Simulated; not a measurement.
Consider W in the bcc (W type) structure (space group Im-3m, No. 229; a = 3.1839 Å; relaxed with 0.1 eV smearing). Axes: x, y, z lie along the cube axes.

(Cell as relaxed with PBE.)

Levels (PAW, earlier PAW set): PBE (420 eV, no spin-orbit coupling); PBEsol (420 eV, spin-orbit coupling left out).

Each level relaxes its own structure.

| base | PBE | PBEsol |
|---|---|---|
| volume per atom | 16.14 Å³ | 15.69 Å³ |
| lattice parameter a | 3.184 Å | 3.154 Å |
| band gap | zero | zero |

One thing is altered: biaxial strain −3.66 %, plane normal [110], relaxed out of plane (Cartesian); in-plane vectors clamped, the third vector and the atoms free.

```json
[
 {"quantity": "energy relative to the base (free energy F)", "PBE": "+82 meV/atom", "PBEsol": "(withheld)"},
 {"quantity": "volume per atom", "PBE": "15.44 Å³", "PBEsol": "(withheld)"},
 {"quantity": "pressure (mean of the normal stresses, compression positive)", "PBE": "15.8 GPa", "PBEsol": "(withheld)"}
]
```

### Question
What does PBEsol give?

### Answer

- energy relative to the base (free energy F), PBEsol: +84 meV/atom
- volume per atom, PBEsol: 15.02 Å³
- pressure (mean of the normal stresses, compression positive), PBEsol: 16.8 GPa

PBE's energy relative to the base lies 2.4 meV/atom below PBEsol's; PBE's volume per atom lies 0.42 Å³ above PBEsol's (2.8 %); PBE's pressure lies 0.91 GPa below PBEsol's. Neither level is exact; PBEsol is the comparison here, not a measurement.

Whether these cells are dynamically stable was not tested. The final runs are not spin-polarised.
